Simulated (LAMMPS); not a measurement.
Melts of Cu (fcc) with 50 % of Cu sites Au cooled to 300 K at several rates.

Level of theory: classical MD, pair style eam, the elements' _u3.eam files (universal-3 set of Foiles, Baskes and Daw) (LAMMPS).

```
cooling rate (K/s)  energy above the crystal  state                  density  coordination number of Au by Cu       rough cost
------------------  ------------------------  -----  -----------------------  -------------------------------  ---------------
1e+12                          0.016 eV/atom  glass  14.6 g/cm³ (one sample)         7.14 (counted to 3.58 Å)  40 core-minutes
1e+13                          0.022 eV/atom  glass  14.5 g/cm³ (one sample)         7.02 (counted to 3.54 Å)   5 core-minutes
1e+14                          0.022 eV/atom  glass  14.5 g/cm³ (one sample)         7.02 (counted to 3.58 Å)   4 core-minutes
```

Energies are of structures relaxed at 0 K, and the crystal is the fcc solid solution with Au on random sites, not ordered CuAu. Costs are rough and include melting and analysis.
